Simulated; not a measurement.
Carrier properties of BeS (I-4m2)

Given:

```yaml
crystal:
  lattice:
    - [0.00000, 2.43330, 2.40725]
    - [2.43330, 0.00000, 2.40725]
    - [2.43330, 2.43330, 0.00000]
  atoms:
    - { symbol: Be, position: [0.00000, 0.00000, 0.00000] }
    - { symbol: S, position: [0.75000, 0.75000, 0.75000] }
```

Level of theory: PBEsol with spin-orbit coupling, rigid bands (plane waves, PAW). Condition of this run: biaxial stress xx = yy = -1 GPa (compression positive) (the target of the relaxation). Cell: cell and atoms relaxed with PBEsol, then loaded as said.

The band gap is 2.81 eV and the electron conductivity mass (300 K, dilute) is 0.30 (x), 0.30 (y), 0.71 (z) mₑ. The hole conductivity mass (300 K, dilute) comes out as 0.77 (x), 0.77 (y), 0.74 (z) mₑ, the effective density of states N_c (300 K) is 7.0e18 cm⁻³ and the effective density of states N_v (300 K) is 2.3e19 cm⁻³. The density-of-states mass, electrons is 0.43 mₑ and the density-of-states mass, holes comes out as 0.93 mₑ. The Seebeck coefficient, n-type 1e19 cm⁻³, 300 K comes out as -229 μV/K and the best n-type power factor at 300 K for τ = 10 fs (best axis; densities from 1e16 to 1e21 cm⁻³ tried, whether or not they can be reached) comes out as 8.0 μW/(cm·K²) at 1e20 cm⁻³. The Seebeck coefficient, p-type 1e19 cm⁻³, 300 K is 352 μV/K and the best p-type power factor at 300 K for τ = 10 fs (best axis; densities from 1e16 to 1e21 cm⁻³ tried, whether or not they can be reached) comes out as 16.2 μW/(cm·K²) at 3e20 cm⁻³.

Rigid bands; masses and Seebeck coefficients take one relaxation time τ for all states and one kind of carrier; polarons and phonon drag are left out.
